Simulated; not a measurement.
The parent structure is LiBr in the rock salt structure (space group Fm-3m, No. 225; a = 5.511 Å). Axes: x, y, z lie along the cube axes.

Calculations: PBE (PAW; 420 eV plane waves; no spin-orbit coupling).

The change: the cell is stretched by 2.31 % along z with no lateral relaxation, atoms relaxed at fixed cell.

Task: Predict the stress tensor and what it implies for the stiffness.

Result: Stress of the strained cell less that of the base (GPa, compression positive):
```
  -0.38    0.00    0.00
   0.00   -0.38    0.00
   0.00    0.00   -0.84
```

Then −Δσ_ii/ε with ε = 0.0231 gives secant stiffness values (nonlinear terms included at this strain): C33 ≈ 36 GPa, C13 ≈ 17 GPa and C23 ≈ 17 GPa.

Whether these cells are dynamically stable was not tested.
